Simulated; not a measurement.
**Response to strain in PbO**

Base system: PbO (space group P4/nmm, No. 129; a = 3.970 Å, c = 4.705 Å).

Strains are applied to the cell and any free atomic positions relax.

Computed with PBEsol-D3(BJ), PAW, 420 eV (without spin-orbit coupling).

Notes on the quantities. energy relative to the base: free energy F.

```csv
isotropic strain (%),energy relative to the base (meV/atom)
-3,27.2
-2.4,16.9
-1.2,?
-0.6,1.0
0,0.0
```

Q: Fit ΔE = Aε² + Bε³ (ε in %) to the rows shown and predict the withheld row.

A: Least squares on the printed values gives A = 2.59 and B = -0.14 meV/atom (largest residual 0.0 meV/atom); this predicts 4.0 meV/atom, and the run gives 4.0 meV/atom, in agreement.

No phonon test of stability was made.
